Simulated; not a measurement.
A self-consistent single point of a (001) slab of Cu (cut from a parent of space group no. 225; 6 atoms in the cell) with the unnamed code.

Method of the run: PBE, PAW files (plane waves; the unnamed code).

```
Cu
1.0
    2.55846     0.00000     0.00000
   -2.55846     2.55846     0.00000
    0.00000     0.00000    20.94360
Cu
6
Cartesian
  0.00000   0.00000   7.78869
 -1.27923   1.27923   6.00001
  0.00000   0.00000  11.36620
 -1.27923   1.27923   9.57751
  0.00000   0.00000  14.94359
 -1.27923   1.27923  13.15491
```

Reference input (self-consistent single point, DFT, PBE, plane waves, PAW files): kpoints.mp_grid.grid = 12 12 1; hamiltonian.xc = pbe; hamiltonian.pseudopotentials = {kind: paw} (an earlier, softer set of the program's PAW files); scf.occupations.method = fermi_dirac; scf.occupations.width = 0.136 eV. This run's input differs from it in these lines:

Unnamed-code input:
```diff
@@ -12,2 +12,4 @@
     - { symbol: Cu, position_ang: [-1.279232, 1.279232, 13.154906] }
+basis:
+  ecutrho_ratio: 2
 kpoints:
```

Output, abridged:

```
SCF iter   1: F=—  HF=-39755.145114 eV  |F-HF|=—  |Δ(HF+E_count)|=         —  Δρ=1.83e-1  dr2=2.77e1  ethr=3.10e-3  ⟨swp⟩=6.8  Hψ=7810  notcnv=0  defer=40
all-band conjugate gradients solve this SCF's bands
preconditioner: auto → LDOS
SCF iter   2: F=—  HF=-39787.846597 eV  |F-HF|=—  |Δ(HF+E_count)|=    3.27e1  Δρ=3.81e-1  dr2=1.15e2  ethr=3.10e-3  ⟨swp⟩=4.0  Hψ=6486  notcnv=0  defer=95  recentre
   [... lines left out ...]
SCF iter   8: F=—  HF=-39750.170383 eV  |F-HF|=—  |Δ(HF+E_count)|=   1.66e-6  Δρ=1.41e-4  dr2=2.76e-5  ethr=1.29e-7  ⟨swp⟩=2.3  Hψ=2750  notcnv=0  defer=112
SCF iter   9: F=—  HF=-39750.170412 eV  |F-HF|=—  |Δ(HF+E_count)|=   2.94e-5  Δρ=1.05e-4  dr2=1.05e-5  ethr=2.42e-8  ⟨swp⟩=2.0  Hψ=2794  notcnv=0  defer=112
SCF iter  10: F=—  HF=-39750.170410 eV  |F-HF|=—  |Δ(HF+E_count)|=   1.55e-6  Δρ=3.29e-5  dr2=8.63e-7  ethr=9.24e-9  ⟨swp⟩=2.0  Hψ=2724  notcnv=0  defer=112
SCF iter  11: F=-39750.170410 eV  HF=-39750.170410 eV  |F-HF|=3.43e-8  |Δ(HF+E_count)|=   2.23e-8  Δρ=7.93e-6  dr2=5.79e-8  ethr=8.77e-11  ⟨swp⟩=11.6  Hψ=10228  notcnv=0
SCF 1 converged in 11 iterations: F = -39750.170410 eV  dr2 = 5.79e-8
Free energy (F): -39750.170410 eV
Internal energy: -39750.052107 eV  (E = F + TS)
E sigma→0 (E₀):  -39750.111259 eV
Entropy (-TS):   -0.118303 eV (-19.717 meV/atom)
Fermi energy:    6.303031 eV
--- Forces (eV/Å), atoms counted from 1 ---
  atom   1  Cu    -0.00000000     0.00000000    -0.28389982
  atom   2  Cu    -0.00000000     0.00000000     0.03036679
  atom   3  Cu    -0.00000000    -0.00000000     0.00214728
  atom   4  Cu    -0.00000000     0.00000000    -0.00214728
  atom   5  Cu    -0.00000000     0.00000000    -0.03036679
  atom   6  Cu    -0.00000000     0.00000000     0.28389982
--- Stress (GPa, compression-positive) ---
        0.951437       0.000000       0.000000
        0.000000       0.951437       0.000000
        0.000000       0.000000       2.392186
  P = ⅓ Tr σ = 1.4317 GPa (14.317 kbar)
  The stress holds the Pulay correction, which leaves out the density cutoff's part. Without it, at fixed plane waves, as pw.x and ABINIT print it …
settings of this run that can trade accuracy for cost: basis.ecutrho_ratio < 4. Do not mix this run's numbers with those of runs without the same settings …
```

The run converged in 11 iterations. Against the reference run the free energy goes down by 39.4 meV/atom and the largest force goes from 0.232 to 0.284 eV/Å. The full log also holds: “WARN basis.ecutrho_ratio = 2 (ecutrho = 840 eV) is below the records' recommended cutoff”.

The starting cell comes from a database of computed structures (which also holds hypothetical and non-ambient phases and stackings), without a prior relaxation at this level. The slab is cut from that crystal, and its faces are unrelaxed. Its lattice was rescaled in the plane by a random factor within 2.5 % of one. Spin polarisation is off. The cutoff lies below the one recommended for these files.

Cost on one core of a shared machine: roughly 40 s.
